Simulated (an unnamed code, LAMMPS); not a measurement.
**Random Si-Ge alloy, 5x5x5 cubic cells, lattice parameter by Vegard's rule**

Cell 28.44 × 28.44 × 28.44 Å, Si253Ge747, 1000 atoms. Prepared with LAMMPS with Tersoff's 1989 multicomponent potential (SiCGe.tersoff): minimisation of the positions alone. The cell is held fixed at both levels; it is stretched for the classical potential (pressure -3.5 GPa) and nearly free of stress under PBE (-0.35 GPa). 

That structure was relaxed on with the unnamed code with PBE, support functions at accuracy medium on the grid of 370 eV. Basis: localised support functions (accuracy medium) on a full density matrix. k-points: zone centre alone; occupations: Fermi-Dirac, 0.020 eV; spin polarisation not allowed. No spin-orbit coupling.

What does DFT change in the classical structure?

The energy falls by 0.6 meV an atom over 3 steps; atoms move by 0.016 Å root mean square, 0.04 Å at most.
```json
[
 {"quantity": "4-fold atoms (%)", "classical minimum": "100.0", "after DFT steps": "100.0"},
 {"quantity": "spread of bond angles (°)", "classical minimum": "0.8", "after DFT steps": "1.1"}
]
```
